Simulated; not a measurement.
The parent structure is InAs in the zinc blende structure (space group F-43m, No. 216; a = 6.187 Å). Axes: x, y, z lie along the cube axes.

All numbers come from PBE (PAW; 420 eV plane waves; spin-orbit coupling left out).

Strains are applied to the cell and any free atomic positions relax; under biaxial strain the out-of-plane vector relaxes too.

One change was made to it. Results:

The volume per atom falls by 1.06 Å³ to 28.54 Å³; the energy grows by 15 meV/atom.

Which of these changes matches the shifts?
(A) strain tensor (xx, yy, zz, yz, xz, xy) = (−1.34, −1.48, +2.19, −0.43, −2.10, +1.98) %
(B) biaxial strain −2.87 %, plane normal [111], relaxed out of plane
(C) biaxial strain −2.84 %, plane normal [110], relaxed out of plane
(D) uniaxial strain ε_zz = +2.94 %

C, biaxial strain −2.84 %, plane normal [110], relaxed out of plane. For comparison, the energy relative to the base in the other runs: uniaxial strain ε_zz = +2.94 % gives +5.5 meV/atom; biaxial strain −2.87 %, plane normal [111], relaxed out of plane gives +17 meV/atom; strain tensor (xx, yy, zz, yz, xz, xy) = (−1.34, −1.48, +2.19, −0.43, −2.10, +1.98) % gives +14 meV/atom.

The mesh was chosen for an insulator and is coarse for the gapless case. No phonon test of stability was made. The final runs are not spin-polarised.
